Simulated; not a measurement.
**KNbO₃ in the cubic perovskite structure (space group Pm-3m, No. 221)**

```yaml
crystal:
  lattice:
    - [3.99620, 0.00000, 0.00000]
    - [0.00000, 3.99620, 0.00000]
    - [0.00000, 0.00000, 3.99620]
  atoms:
    - { symbol: K, position: [0.00000, 0.00000, 0.00000] }
    - { symbol: Nb, position: [0.50000, 0.50000, 0.50000] }
    - { symbol: O, position: [0.00000, 0.50000, 0.50000] }
    - { symbol: O, position: [0.50000, 0.50000, 0.00000] }
    - { symbol: O, position: [0.50000, 0.00000, 0.50000] }
```

The values are results of an electronic-structure code, r2SCAN, PAW, cutoff 500 eV, no spin-orbit coupling, not measurements. k-mesh 8×8×8 (Γ-centred); smearing 0.05 eV (Fermi–Dirac).

```yaml
volume_per_atom: 12.76 Å³
density: 4.68 g/cm³
band_gap: 1.95 eV, indirect, R → Γ
Lowest conduction-band minima above the VBM: Γ 1.95 eV
total_energy: -1563.580 eV/atom (σ→0; compares only within this code and set-up)
```

Whether these cells are dynamically stable was not tested. Many cubic perovskites are stable only at high temperature; tilts and polar distortions were not tested. This is not the structure that KNbO3 has at room temperature and ambient pressure.
